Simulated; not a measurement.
Start from AlCr$_{2}$C (space group P6_3/mmc, No. 194; a = 2.840 Å, c = 12.705 Å; non-magnetic). Axes: x lies along a and z along c of the hexagonal cell.

Computed with plane-wave PAW DFT at the PBE level (unnamed code 420 eV), spin-orbit coupling left out.

The change: tensor shear ε_xz = −0.98 % (engineering shear γ = -0.0196); the atoms relax in the strained cell.

Task: Estimate the effect on the energy relative to the base.

Result: The energy grows by 1.8 meV/atom.

Task: What happens to the largest internal atomic displacement?

Result: The largest internal atomic displacement comes out as 0.014 Å.

Without a gap, meshes like the base's 19×19×4 leave anisotropic stresses uncertain by several tenths of a GPa, and small strain energies with them. No phonon test of stability was made. Starting moments died away, wholly or in part, for the base; another magnetic solution may exist. The final runs are not spin-polarised.
